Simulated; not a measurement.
We consider HfSiO₄ (I4₁/amd, No. 141, 12 atoms in the cell; start mp-4609), described by PBEsol (PAW).

Run with plane-wave cutoff 520 eV, 8×8×8 k mesh, Fermi–Dirac smearing 0.01 eV, scalar-relativistic PAW data made under PBE.

Cell (relaxed at this level):

```
CELL_PARAMETERS angstrom
     -3.29170     3.29170     2.98329
      3.29170    -3.29170     2.98329
      3.29170     3.29170    -2.98329
ATOMIC_POSITIONS crystal
  Hf 0.00000 0.00000 0.00000
  Hf 0.75000 0.25000 0.50000
  Si 0.25000 0.75000 0.50000
  Si 0.50000 0.50000 0.00000
  O  0.13332 0.31809 0.81522
  O  0.06809 0.75287 0.68478
  O  0.50287 0.31809 0.18478
  O  0.06809 0.38332 0.31522
  O  0.61668 0.93191 0.68478
  O  0.68191 0.86668 0.18478
  O  0.24713 0.93191 0.31522
  O  0.68191 0.49713 0.81522
```

Problem. Give the computed band gap and direct gap at Γ.

Solution. 
band gap: 5.39 eV (on the SCF k mesh)
direct gap at Γ: 5.78 eV

Note: the relaxation could not lower the start's symmetry, so the cell can be a saddle point above a distorted one.

Spin–orbit coupling is not included.

Computing time: around 120 core-seconds (rough).

A start named mp-… is a Materials Project structure, which need not be a measured phase.
